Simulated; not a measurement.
Start from MoTe2 (space group P6_3/mmc, No. 194; layered, stacked along the Cartesian z axis).

```
MoTe2
1.0
    3.49664     0.00000     0.00000
   -1.74832     3.02818     0.00000
    0.00000     0.00000    13.69594
Te Mo
4 2
Direct
  0.66667   0.33333   0.38268
  0.33333   0.66667   0.88268
  0.33333   0.66667   0.61732
  0.66667   0.33333   0.11732
  0.66667   0.33333   0.75000
  0.33333   0.66667   0.25000
```

Cartesian axes are those of the cell as printed.

Computed with PBE-D3(BJ), PAW, 420 eV (spin-orbit coupling left out).

Strains are applied to the cell and any free atomic positions relax; under biaxial strain the out-of-plane vector relaxes too.

One change was made to it. Results:

```tsv
quantity	base	after
smallest direct gap	1.03 eV	0.90 eV
volume per atom	24.17 Å³	23.50 Å³
gap character	indirect, Γ → K–Γ (44 % along)	indirect, K → K–Γ (44 % along)
pressure (mean of the normal stresses, compression positive)	0.00 GPa	2.02 GPa
```

Question: Which change produced these results?
A) biaxial strain −0.60 %, plane normal [001], relaxed out of plane
B) biaxial strain −2.40 %, plane normal [001], relaxed out of plane
C) biaxial strain −1.80 %, plane normal [001], relaxed out of plane
D) biaxial strain −1.20 %, plane normal [001], relaxed out of plane
E) biaxial strain −3.00 %, plane normal [001], relaxed out of plane

Answer: C, biaxial strain −1.80 %, plane normal [001], relaxed out of plane. For comparison, the smallest direct gap in the other runs: biaxial strain −2.40 %, plane normal [001], relaxed out of plane gives 0.85 eV; biaxial strain −3.00 %, plane normal [001], relaxed out of plane gives 0.81 eV; biaxial strain −0.60 %, plane normal [001], relaxed out of plane gives 0.99 eV; biaxial strain −1.20 %, plane normal [001], relaxed out of plane gives 0.94 eV.

Spin-orbit coupling, missing from the scalar runs, can matter with Te. Stability against distortions was not tested. The D3 term's C6 switches between coordination references near this geometry, which can add small steps to energies.
